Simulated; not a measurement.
Subject: the strain energy of Si, cell A over cell B. The value is E(A) − E(B), in meV per atom.

A: Si (distorted diamond, Imma), 2 atoms in the cell, strained: lattice held at the given values, k-point mesh 9×9×9 on the run's own vectors.
```
CELL_PARAMETERS angstrom
      3.87847     0.00000     0.00000
      1.96832     3.34189     0.00000
      2.02648     1.15829     3.20484
ATOMIC_POSITIONS crystal
  Si 0.24814 0.24814 0.25186
  Si 0.00186 0.00186 0.99814
```

B: Si (diamond, Fd-3m), 2 atoms in the cell, k-point mesh 10×10×10 on the run's own vectors.
```
CELL_PARAMETERS angstrom
      0.00000     2.73499     2.73499
      2.73499     0.00000     2.73499
      2.73499     2.73499     0.00000
ATOMIC_POSITIONS crystal
  Si 0.75000 0.75000 0.75000
  Si 0.50000 0.50000 0.50000
```

Computed with an electronic-structure code (plane waves, PAW), the program's default PAW set, cutoff 420 eV, 500 eV for r2SCAN. The structures are at rest with PBE, within the held lattices; other levels are single points on them. HSE06 runs on coarser k-point meshes (5×5×5 for A, 7×7×7 for B), mended by the PBE difference between the two meshes. Neutral cells; Fermi-Dirac smearing of at most 0.05 eV in the solids, energies taken to zero width. The lattices are those relaxed with PBE or held as stated, so at other levels the solids can be strained, which adds to the spread. A dispersion term (D3(BJ), or D4 for r2SCAN) was computed beside these levels and is taken off wherever the name lacks it. The PAW files were made for PBE and serve at the other functionals too. Space groups of crystals are read within 0.01 Å. No zero-point or thermal terms.

### Question
What value does r2SCAN give?

### Answer
10 meV/atom for A less B, so Si (diamond, Fd-3m) (B) lies lower.

### Question
What do the other levels give, and how wide is the spread?

### Answer
```
Level  value (meV/atom)  less r2SCAN
-----  ----------------  -----------
PBE                   7           -3
HSE06                 7           -3
```

The levels shown span only 3 meV/atom, too little to tell them apart. The HSE06 value is the least certain: it comes from coarse meshes that differ between A and B, and the PBE correction does not remove the mesh error of the exact exchange.

The program is a quantum-chemistry and plane-wave code.
